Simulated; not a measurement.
**A series of runs on Br (Cmce, 4 atoms in the cell)**

```
Br
1.0
    2.28973    -3.40904     0.00000
    2.28973     3.40904     0.00000
    0.00000     0.00000     8.91358
Br
4
Direct
  0.86100   0.86100   0.88900
  0.63900   0.63900   0.38900
  0.36100   0.36100   0.61100
  0.13900   0.13900   0.11100
```

Base run A: the program with LDA (PW92), PAW files made with PBE, self-consistent single point.

Its settings: kpoints.mp_grid.grid = 6 6 3; hamiltonian.xc = lda; hamiltonian.pseudopotentials = {kind: paw} (the program's default PAW files); scf.occupations.method = gaussian; scf.occupations.width = 0.01 eV.

The starting cell has typed, rounded lattice constants, without a prior relaxation at this level. Its lattice was rescaled by a random factor within 2.5 % of one. The program's pressure includes its estimate of the finite-basis (Pulay) stress.

ΔF is the free energy per atom less that of run A. 

Run A gave: pressure (GPa) -2.91; largest force (eV/Å) 0.153; gap on the mesh (eV) 1.461; iterations 7.

Runs:
- B: scf.mixing.preconditioner: default (the program chose Resta) → none
- C: scf.mixing.preconditioner: default (the program chose Resta) → kerker
- D: scf.mixing.preconditioner: default (the program chose Resta) → kerker_dos
- E: scf.mixing.preconditioner: default (the program chose Resta) → resta; scf.mixing.eps_inf: default → 3
- F: scf.mixing.preconditioner: default (the program chose Resta) → ldos
- G: scf.mixing.preconditioner: default (the program chose Resta) → local_kerker
- H: scf.mixing.preconditioner: default (the program chose Resta) → kerker; scf.mixing.q_tf: default → 0.2
- I: scf.mixing.preconditioner: default (the program chose Resta) → kerker; scf.mixing.q_tf: default → 0.5
- J: scf.mixing.preconditioner: default (the program chose Resta) → kerker; scf.mixing.q_tf: default → 1.5

**Question.** Which runs reach the base run's state, and which is quickest in iterations?

**Answer.** Runs B, C, D, E, F, G, H, I, J reached the same state as A (within 1 meV/atom). No single run is quickest: all take 7 iterations, as A does, except C, which takes 8.

```csv
run,ΔF (meV/atom),pressure (GPa),largest force (eV/Å),gap on the mesh (eV),iterations
A,0.00,-2.91,0.153,1.461,7
B,0.00,-2.91,0.153,1.461,7
C,0.00,-2.91,0.153,1.461,8
D,0.00,-2.91,0.153,1.461,7
E,0.00,-2.91,0.153,1.461,7
F,0.00,-2.91,0.153,1.461,7
G,0.00,-2.91,0.153,1.461,7
H,0.00,-2.91,0.153,1.461,7
I,0.00,-2.91,0.153,1.461,7
J,0.00,-2.91,0.153,1.461,7
```

Keys are those of the program.
